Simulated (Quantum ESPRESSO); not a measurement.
**Input and output of a self-consistent single point for NiAgO₂ (R-3m, 4 atoms in the cell) (Quantum ESPRESSO)**

Computed with LDA (PZ), GBRV 1.5 ultrasoft (LDA) pseudopotentials (plane waves; Quantum ESPRESSO).

This input was run:

```fortran
&control
  calculation = 'scf',
  prefix = 'NiAgO2',
  outdir = './work',
  pseudo_dir = './',
  tprnfor = .true.,
  tstress = .true.,
/
&system
  ibrav = 0,
  nat = 4,
  ntyp = 3,
  ecutwfc = 50,
  ecutrho = 400,
  occupations = 'smearing',
  smearing = 'gauss',
  degauss = 0.0073499,
  nspin = 2,
  starting_magnetization(1) = 0.111,
/
&electrons
  conv_thr = 1.0d-9,
  mixing_beta = 0.2,
/
ATOMIC_SPECIES
Ni    58.6934  ni_lda_v1.4.uspp.F.UPF
Ag   107.8682  ag_lda_v1.4.uspp.F.UPF
O     15.9990  o_lda_v1.2.uspp.F.UPF
ATOMIC_POSITIONS crystal
Ni    0.50000000    0.50000000    0.50000000
Ag    0.00000000    0.00000000    0.00000000
O     0.88808600    0.88808600    0.88808600
O     0.11191400    0.11191400    0.11191400
K_POINTS automatic
8 8 8  0 0 0
CELL_PARAMETERS angstrom
   1.50133486     0.86679608     6.15948300
  -1.50133486     0.86679608     6.15948300
   0.00000000    -1.73359217     6.15948300
```

Output (repeated stretches shortened):

```
     Message from routine setup:
     using ibrav=0 with symmetry is DISCOURAGED, use correct ibrav instead
     G-vector sticks info
     --------------------
     sticks:   dense  smooth     PW     G-vecs:    dense   smooth      PW
     Sum        2125    1057    353                43815    15455    3037

     bravais-lattice index     =            0
     lattice parameter (alat)  =      12.0920  a.u.
     unit-cell volume          =     324.5537 (a.u.)^3
     number of atoms/cell      =            4
     number of atomic types    =            3
     number of electrons       =        49.00
     number of Kohn-Sham states=           30
     kinetic-energy cutoff     =      50.0000  Ry
     charge density cutoff     =     400.0000  Ry
     scf convergence threshold =      1.0E-09
     mixing beta               =       0.2000
     number of iterations used =            8  plain     mixing
     Exchange-correlation= SLA  PZ   NOGX NOGC
                           (   1   1   0   0   0   0   0)

     crystal axes: (cart. coord. in units of alat)
               a(1) = (   0.234628   0.135462   0.962601 )
               a(2) = (  -0.234628   0.135462   0.962601 )
               a(3) = (   0.000000  -0.270925   0.962601 )

     reciprocal axes: (cart. coord. in units 2 pi/alat)
               b(1) = (  2.131035  1.230354  0.346284 )
               b(2) = ( -2.131035  1.230354  0.346284 )
               b(3) = (  0.000000 -2.460707  0.346284 )

     ./ni_lda_v1.4.uspp.F.UPF
     Pseudo is Ultrasoft + core correction, Zval = 18.0
     Using radial grid of  865 points,  6 beta functions with:
     Q(r) pseudized with 10 coefficients,  rinner =    0.980   0.980   0.980
                                                       0.980   0.980

     ./ag_lda_v1.4.uspp.F.UPF
     Pseudo is Ultrasoft + core correction, Zval = 19.0
     Using radial grid of  887 points,  6 beta functions with:
     Q(r) pseudized with  6 coefficients,  rinner =    1.300   1.300   1.300
                                                       1.300   1.300

     ./o_lda_v1.2.uspp.F.UPF
     Pseudo is Ultrasoft + core correction, Zval =  6.0
     Using radial grid of  737 points,  5 beta functions with:
     Q(r) pseudized with  8 coefficients,  rinner =    0.900   0.900   0.900
                                                       0.900   0.900

     atomic species   valence    mass     pseudopotential
     Ni               18.00    58.69340     Ni( 1.00)
     Ag               19.00   107.86820     Ag( 1.00)
     O                 6.00    15.99900     O ( 1.00)

     Starting magnetic structure
     atomic species   magnetization
     Ni              0.111
     Ag              0.000
     O               0.000

     12 Sym. Ops., with inversion, found

   Cartesian axes

     site n.     atom                  positions (alat units)
         1        Ni     tau(   1) = (   0.0000000  -0.0000000   1.4439008  )
         2        Ag     tau(   2) = (   0.0000000   0.0000000   0.0000000  )
         3        O      tau(   3) = (   0.0000000  -0.0000000   2.5646161  )
         4        O      tau(   4) = (   0.0000000  -0.0000000   0.3231854  )

     number of k points=    65  Gaussian smearing, width (Ry)=  0.0073
                       cart. coord. in units 2pi/alat
        k(    1) = (   0.0000000   0.0000000   0.0000000), wk =   0.0019531
        k(    2) = (   0.0000000  -0.3075884   0.0432855), wk =   0.0117188
        k(    3) = (   0.0000000  -0.6151769   0.0865710), wk =   0.0117188
   [... 62 lines left out ...]

     Dense  grid:    43815 G-vectors     FFT dimensions: (  80,  80,  80)

     Smooth grid:    15455 G-vectors     FFT dimensions: (  60,  60,  60)

     Initial potential from superposition of free atoms

     starting charge      46.5000, renormalised to      49.0000

     Self-consistent Calculation

     iteration #  1     ecut=    50.00 Ry     beta= 0.20
     Davidson diagonalization with overlap
     ethr =  1.00E-02,  avg # of iterations =  3.1

     total energy              =    -691.63017337 Ry
     estimated scf accuracy    <      50.47268459 Ry

     total magnetization       =     0.13 Bohr mag/cell
     absolute magnetization    =     0.42 Bohr mag/cell

     iteration #  2     ecut=    50.00 Ry     beta= 0.20
     Davidson diagonalization with overlap
     ethr =  1.00E-02,  avg # of iterations =  3.8

     total energy              =    -697.36848780 Ry
     estimated scf accuracy    <      75.41744285 Ry

     total magnetization       =     0.03 Bohr mag/cell
     absolute magnetization    =     0.30 Bohr mag/cell

     iteration #  3     ecut=    50.00 Ry     beta= 0.20
     Davidson diagonalization with overlap
     ethr =  1.00E-02,  avg # of iterations =  3.3

     total energy              =    -703.12953490 Ry
     estimated scf accuracy    <       2.58620771 Ry

     total magnetization       =     0.44 Bohr mag/cell
     absolute magnetization    =     0.48 Bohr mag/cell

   [... 15 blocks of this kind left out ...]

     iteration # 19     ecut=    50.00 Ry     beta= 0.20
     Davidson diagonalization with overlap
     ethr =  1.83E-11,  avg # of iterations =  2.0

     total energy              =    -703.34797157 Ry
     estimated scf accuracy    <          2.6E-09 Ry

     total magnetization       =     0.63 Bohr mag/cell
     absolute magnetization    =     0.65 Bohr mag/cell

     iteration # 20     ecut=    50.00 Ry     beta= 0.20
     Davidson diagonalization with overlap
     ethr =  5.26E-12,  avg # of iterations =  1.9

     Magnetic moment per site  (integrated on atomic sphere of radius R)
     atom   1 (R=0.129)  charge= 15.4350  magn=  0.4743
     atom   2 (R=0.133)  charge= 15.3164  magn=  0.0015
     atom   3 (R=0.129)  charge=  5.3735  magn=  0.0644
     atom   4 (R=0.129)  charge=  5.3735  magn=  0.0644

     End of self-consistent calculation

     Number of k-points >= 100: set verbosity='high' to print the bands.

     the Fermi energy is    11.4454 ev

!    total energy              =    -703.34797157 Ry
     estimated scf accuracy    <          7.5E-10 Ry
     smearing contrib. (-TS)   =      -0.00098429 Ry
     internal energy E=F+TS    =    -703.34698728 Ry

     The total energy is F=E-TS. E is the sum of the following terms:
     one-electron contribution =    -417.97693506 Ry
     hartree contribution      =     231.63975153 Ry
     xc contribution           =     -77.62153608 Ry
     ewald contribution        =    -439.38826766 Ry

     total magnetization       =     0.63 Bohr mag/cell
     absolute magnetization    =     0.65 Bohr mag/cell

     convergence has been achieved in  20 iterations

     Forces acting on atoms (cartesian axes, Ry/au):

     atom    1 type  1   force =     0.00000000    0.00000000    0.00000000
     atom    2 type  2   force =     0.00000000    0.00000000    0.00000000
     atom    3 type  3   force =    -0.00000000   -0.00000000   -0.04556442
     atom    4 type  3   force =     0.00000000   -0.00000000    0.04556442

     Total force =     0.064438     Total SCF correction =     0.000035

          total   stress  (Ry/bohr**3)                   (kbar)     P=     -177.35
  -0.00124794   0.00000000  -0.00000000         -183.58        0.00       -0.00
   0.00000000  -0.00124794  -0.00000000            0.00     -183.58       -0.00
   0.00000000  -0.00000000  -0.00112088            0.00       -0.00     -164.89

   JOB DONE.
```

The run converged in 20 iterations.

The starting cell comes from a database of computed structures (which also holds hypothetical and non-ambient phases and stackings), without a prior relaxation at this level. The moments shrank to a small part of their start, a low-spin state that need not be the lowest. With a pressure of about -18 GPa the cell is away from its equilibrium volume at this level. Forces in this geometry exceed 1 eV/Å.

Cost on one core of a shared machine: roughly 9 min.
